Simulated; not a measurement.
# Response to strain in KBr

Consider KBr in the rock salt structure (space group Fm-3m, No. 225).

```yaml
crystal:
  lattice:
    - [0.00000, 3.35273, 3.35273]
    - [3.35273, 0.00000, 3.35273]
    - [3.35273, 3.35273, 0.00000]
  atoms:
    - { symbol: K, position: [0.00000, 0.00000, 0.00000] }
    - { symbol: Br, position: [0.50000, 0.50000, 0.50000] }
```

Cartesian axes are those of the cell as printed.

Strains are applied to the cell and any free atomic positions relax.

Level of theory: PBE (plane waves to 420 eV, PAW, scalar-relativistic without spin-orbit coupling).

Notes on the quantities. energy relative to the base: free energy F; pressure: mean of the normal stresses, compression positive.

```json
[
 {"case": "base", "electron mass": "0.39 mₑ (at Γ)", "energy relative to the base": "0 meV/atom", "pressure": "0.00 GPa", "band gap": "4.31 eV", "shortest interatomic distance": "6.336 bohr"},
 {"case": "uniaxial strain ε_zz = −3.00 %", "electron mass": "0.40 mₑ along z, 0.38 mₑ across (at Γ)", "energy relative to the base": "…", "pressure": "0.48 GPa", "band gap": "4.38 eV", "shortest interatomic distance": "6.146 bohr"},
 {"case": "uniaxial strain ε_zz = −2.00 %", "electron mass": "0.39 mₑ (at Γ)", "energy relative to the base": "+1.6 meV/atom", "pressure": "0.30 GPa", "band gap": "…", "shortest interatomic distance": "6.209 bohr"},
 {"case": "uniaxial strain ε_zz = −1.50 %", "electron mass": "0.39 mₑ (at Γ)", "energy relative to the base": "+0.9 meV/atom", "pressure": "0.22 GPa", "band gap": "4.35 eV", "shortest interatomic distance": "6.241 bohr"},
 {"case": "uniaxial strain ε_zz = −1.00 %", "electron mass": "0.39 mₑ (at Γ)", "energy relative to the base": "+0.4 meV/atom", "pressure": "0.14 GPa", "band gap": "4.33 eV", "shortest interatomic distance": "6.272 bohr"},
 {"case": "uniaxial strain ε_zz = −0.50 %", "electron mass": "0.39 mₑ (at Γ)", "energy relative to the base": "+0.1 meV/atom", "pressure": "0.07 GPa", "band gap": "4.32 eV", "shortest interatomic distance": "6.304 bohr"},
 {"case": "uniaxial strain ε_zz = +0.50 %", "electron mass": "0.39 mₑ (at Γ)", "energy relative to the base": "+0.1 meV/atom", "pressure": "-0.07 GPa", "band gap": "4.30 eV", "shortest interatomic distance": "6.336 bohr"},
 {"case": "uniaxial strain ε_zz = +1.00 %", "electron mass": "0.39 mₑ (at Γ)", "energy relative to the base": "…", "pressure": "-0.13 GPa", "band gap": "…", "shortest interatomic distance": "6.336 bohr"},
 {"case": "uniaxial strain ε_zz = +2.50 %", "electron mass": "0.39 mₑ (at Γ)", "energy relative to the base": "+2.0 meV/atom", "pressure": "-0.29 GPa", "band gap": "4.25 eV", "shortest interatomic distance": "6.336 bohr"},
 {"case": "uniaxial strain ε_zz = +3.00 %", "electron mass": "–", "energy relative to the base": "+2.8 meV/atom", "pressure": "-0.34 GPa", "band gap": "4.24 eV", "shortest interatomic distance": "6.336 bohr"}
]
```

**Question.** Fill in the withheld entries from the trend.

**Answer.** 
- uniaxial strain ε_zz = −3.00 %, energy relative to the base: +3.7 meV/atom
- uniaxial strain ε_zz = −2.00 %, band gap: 4.36 eV
- uniaxial strain ε_zz = +1.00 %, energy relative to the base: +0.3 meV/atom
- uniaxial strain ε_zz = +1.00 %, band gap: 4.28 eV

Masses are band curvatures over ±0.01 Å⁻¹ around the edge. Whether these cells are dynamically stable was not tested.

The program is a code for electronic structure.
